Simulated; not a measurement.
Input:

End structure of H on the unreconstructed (001) (indexed on the two-atom tetragonal cell) surface of TiAl (top plane Al), one in a 2x2 cell, started at the site 'top Al':

```
CELL_PARAMETERS angstrom
      5.65099     0.00000     0.00000
      0.00000     5.65099     0.00000
      0.00000     0.00000    27.50000
ATOMIC_POSITIONS crystal
  Al 0.00000 0.00000 0.35580
  Al 0.00000 0.50000 0.35580
  Al 0.50000 0.00000 0.35580
  Al 0.50000 0.50000 0.35580
  Ti 0.25000 0.25000 0.42511
  Ti 0.25000 0.75000 0.42511
  Ti 0.75000 0.25000 0.42511
  Ti 0.75000 0.75000 0.42511
  Al 0.00000 0.00000 0.50011
  Al 0.00000 0.50000 0.50016
  Al 0.50000 0.00000 0.50016
  Al 0.50000 0.50000 0.50014
  Ti 0.24808 0.24808 0.57550
  Ti 0.24808 0.75192 0.57550
  Ti 0.75192 0.24808 0.57550
  Ti 0.75192 0.75192 0.57550
  Al 0.00000 0.00000 0.64958
  Al 0.00000 0.50000 0.64206
  Al 0.50000 0.00000 0.64206
  Al 0.50000 0.50000 0.64290
  H  0.00000 0.00000 0.70844
```

Model: 21-atom slab, 8.1 Å thick at the start under the adsorbate (thin: gaps and levels are the slab's own), 5x5x1 mesh, Fermi-Dirac 0.1 eV, dipole correction, single point; on the structure that PBE left; no spin, no spin-orbit, no U, no dispersion correction.

More negative is more strongly bound. H sits exactly above an Al atom, where symmetry allows no sideways force, so this need not be the most stable site.

### Question
What work function of the top face does r2SCAN, at the PBE geometry give?

### Answer
4.52 eV

### Question
What adsorption energy against ½ H2(g) at the same level does r2SCAN, at the PBE geometry give?

### Answer
-29 kJ/mol

### Question
What is the computed change of the work function (r2SCAN, at the PBE geometry)?

### Answer
0.38 eV
